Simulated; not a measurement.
Si under load (space group I4_1/amd), r2SCAN with spin-orbit coupling, rigid bands. Condition of this run: uniaxial stress zz = -2 GPa (compression positive) (the target of the relaxation). Band gap 0.67 eV, N_c = 2.05e19 cm⁻³ and N_v = 1.04e19 cm⁻³ at 300 K, conductivity masses along z (a = (0.00, 2.71, 2.76) Å; b = (2.71, 0.00, 2.76) Å; c = (2.71, 2.71, 0.00) Å) of 0.210 mₑ (electrons) and 0.323 mₑ (holes). Take k_BT = 0.02585 eV.

Question: Find the intrinsic carrier density and the intrinsic Fermi level.

Answer: n_i = √(N_c N_v) exp(−E_g/2k_BT) = 1.46e19 × exp(−12.96) = 3.4e13 cm⁻³. The level lies (k_BT/2) ln(N_v/N_c) = -9 meV from mid-gap (positive towards the conduction band). Each 0.1 eV added to the gap lowers n_i by a factor of 6.9.

Question: A film of it is 8 nm thick, with its normal along the direction named. Estimate the confinement energies in an infinite well.

Answer: ħ²π²/(2m t²) = 0.376 eV·nm²/(m/mₑ × t²) gives 28.0 meV for electrons and 18.2 meV for holes, so the gap would widen to about 0.72 eV. Finite barriers and nonparabolic bands lower this, and where several valleys or bands share the same edge, the heaviest mass along the normal among them sets the lowest level, not an average. Valleys that the load has moved away from the edge don't count unless confinement outweighs that splitting.

Question: What built-in voltage has an abrupt junction with N_A = 1e16 and N_D = 1e18 cm⁻³, all dopants ionised?

Answer: V_bi = E_g/e − (k_BT/e) ln(N_c N_v/(N_A N_D)) = 0.67 − 0.02585 × 9.97 = 0.41 V, for the computed gap.

Rigid bands with the computed gap; masses take one relaxation time for all states.
